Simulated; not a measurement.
A 192-atom cell of C on the N site in wurtzite AlN, charge −1, off equilibrium (a step of a relaxation). These are PBE, PAW (plane waves to 420 eV) values and carry that method's errors. Γ-point k-points, no spin polarisation. The relaxation began from host sites, with small random moves. Other starts of this defect can end lower.

```
192
Lattice="12.521 0.000 0.000 0.000 10.844 0.000 0.000 0.000 15.054" Properties=species:S:1:pos:R:3 pbc="T T T"
Al    -0.057     1.815     4.986
Al     0.006     3.629     2.437
Al     1.527     0.923     2.537
Al     1.562     4.517     5.012
C     -0.018     1.773     1.855
N     -0.051     3.639     4.389
N      1.511     0.913     4.385
N      1.588     4.503     1.848
Al    -0.008     1.804    10.021
Al    -0.004     3.613     7.505
Al     1.567     0.895     7.515
Al     1.570     4.518    10.030
N     -0.008     1.812     6.920
N      0.003     3.621     9.423
N      1.570     0.911     9.425
N      1.573     4.520     6.924
Al    -0.004     1.863    15.063
Al     0.003     3.606    12.532
Al     1.567     0.902    12.522
Al     1.537     4.533    14.989
N     -0.004     1.800    11.942
N     -0.033     3.569    14.426
N      1.513     0.897    14.418
N      1.557     4.515    11.936
Al     0.002     7.220     5.004
Al    -0.015     8.985     2.522
Al     1.566     6.317     2.491
Al     1.570     9.941     5.012
N      0.007     7.233     1.898
N     -0.006     9.034     4.416
N      1.569     6.332     4.415
N      1.571     9.940     1.961
Al     0.007     7.224    10.020
Al    -0.001     9.041     7.506
Al     1.559     6.330     7.508
Al     1.564     9.944    10.030
N     -0.004     7.222     6.924
N      0.000     9.030     9.422
N      1.566     6.322     9.437
N      1.573     9.934     6.920
Al    -0.005     7.236    15.043
Al     0.004     9.041    12.538
Al     1.569     6.318    12.535
Al     1.532     9.976    15.075
N     -0.006     7.232    11.943
N     -0.004     9.045    14.448
N      1.563     6.330    14.439
N      1.568     9.948    11.938
Al     3.129     1.806     4.995
Al     3.170     3.621     2.540
Al     4.696     0.911     2.499
Al     4.689     4.512     5.006
N      3.096     1.856     1.896
N      3.122     3.619     4.412
N      4.702     0.904     4.417
N      4.702     4.522     1.906
Al     3.135     1.813    10.027
Al     3.131     3.607     7.508
Al     4.690     0.900     7.519
Al     4.704     4.515    10.024
N      3.135     1.804     6.912
N      3.125     3.617     9.435
N      4.686     0.904     9.427
N      4.704     4.519     6.920
Al     3.157     1.786    14.991
Al     3.131     3.618    12.539
Al     4.693     0.895    12.533
Al     4.691     4.511    15.037
N      3.136     1.805    11.944
N      3.139     3.613    14.444
N      4.703     0.900    14.447
N      4.687     4.521    11.936
Al     3.130     7.238     5.003
Al     3.132     9.027     2.495
Al     4.690     6.332     2.492
Al     4.687     9.943     5.003
N      3.134     7.236     1.904
N      3.135     9.035     4.418
N      4.687     6.330     4.412
N      4.702     9.945     1.899
Al     3.123     7.229    10.016
Al     3.124     9.030     7.515
Al     4.694     6.319     7.520
Al     4.701     9.945    10.026
N      3.126     7.224     6.926
N      3.122     9.035     9.430
N      4.697     6.332     9.434
N      4.687     9.939     6.917
Al     3.129     7.238    15.041
Al     3.133     9.044    12.534
Al     4.702     6.319    12.530
Al     4.698     9.948    15.038
N      3.130     7.221    11.942
N      3.123     9.031    14.448
N      4.702     6.325    14.452
N      4.687     9.940    11.935
Al     6.265     1.804     5.011
Al     6.256     3.622     2.493
Al     7.821     0.904     2.487
Al     7.827     4.517     5.013
N      6.260     1.799     1.905
N      6.268     3.618     4.406
N      7.822     0.902     4.402
N      7.832     4.518     1.907
Al     6.254     1.802    10.023
Al     6.266     3.609     7.509
Al     7.817     0.901     7.514
Al     7.821     4.519    10.014
N      6.261     1.801     6.912
N      6.253     3.615     9.424
N      7.820     0.898     9.425
N      7.820     4.515     6.912
Al     6.263     1.806    15.049
Al     6.254     3.615    12.538
Al     7.832     0.909    12.530
Al     7.831     4.526    15.040
N      6.258     1.800    11.942
N      6.258     3.611    14.454
N      7.829     0.912    14.443
N      7.820     4.519    11.944
Al     6.253     7.231     5.009
Al     6.261     9.032     2.487
Al     7.830     6.333     2.495
Al     7.834     9.942     5.002
N      6.261     7.237     1.898
N      6.252     9.034     4.410
N      7.826     6.326     4.419
N      7.834     9.936     1.902
Al     6.259     7.235    10.029
Al     6.258     9.044     7.517
Al     7.826     6.333     7.509
Al     7.824     9.931    10.024
N      6.253     7.226     6.922
N      6.263     9.037     9.419
N      7.823     6.317     9.427
N      7.821     9.944     6.925
Al     6.264     7.236    15.036
Al     6.262     9.045    12.530
Al     7.824     6.317    12.534
Al     7.833     9.942    15.045
N      6.262     7.220    11.935
N      6.266     9.037    14.439
N      7.831     6.333    14.450
N      7.834     9.941    11.940
Al     9.387     1.800     5.002
Al     9.332     3.625     2.496
Al    11.013     0.895     2.477
Al    10.957     4.521     4.995
N      9.370     1.829     1.849
N      9.387     3.623     4.412
N     10.982     0.895     4.463
N     10.940     4.486     1.853
Al     9.384     1.812    10.027
Al     9.384     3.618     7.519
Al    10.961     0.896     7.513
Al    10.960     4.526    10.022
N      9.399     1.804     6.918
N      9.391     3.608     9.434
N     10.962     0.906     9.422
N     10.964     4.520     6.916
Al     9.331     1.807    15.048
Al     9.398     3.611    12.527
Al    10.957     0.909    12.538
Al    10.977     4.462    15.043
N      9.396     1.814    11.938
N      9.383     3.619    14.450
N     10.954     0.844    14.445
N     10.958     4.509    11.935
Al     9.388     7.221     5.006
Al     9.390     9.045     2.496
Al    10.959     6.333     2.498
Al    10.960     9.948     5.005
N      9.389     7.230     1.910
N      9.386     9.037     4.402
N     10.957     6.326     4.401
N     11.015     9.949     1.901
Al     9.383     7.228    10.026
Al     9.393     9.030     7.519
Al    10.949     6.323     7.519
Al    10.962     9.934    10.019
N      9.395     7.236     6.917
N      9.396     9.041     9.423
N     10.956     6.317     9.430
N     10.948     9.942     6.915
Al     9.395     7.237    15.043
Al     9.392     9.039    12.523
Al    10.947     6.325    12.534
Al    11.001     9.953    15.003
N      9.389     7.221    11.934
N      9.386     9.037    14.439
N     10.962     6.331    14.442
N     10.960     9.946    11.942
```

**Question.** Which atoms (counted from 1) feel the largest forces, and how much energy is released by the end of this relaxation?

**Answer.** 
```json
[
 {"atom": "N7", "Fx": "1.12", "Fy": "-0.19", "Fz": "1.79", "size (eV/Å)": "2.12"},
 {"atom": "N22", "Fx": "0.69", "Fy": "1.60", "Fz": "-0.93", "size (eV/Å)": "1.98"},
 {"atom": "Al17", "Fx": "-0.29", "Fy": "-1.82", "Fz": "-0.15", "size (eV/Å)": "1.85"},
 {"atom": "N167", "Fx": "-0.65", "Fy": "1.48", "Fz": "-0.87", "size (eV/Å)": "1.84"},
 {"atom": "C5", "Fx": "0.65", "Fy": "1.28", "Fz": "1.13", "size (eV/Å)": "1.83"}
]
```
Relaxation lowers the energy by 1.40 eV.
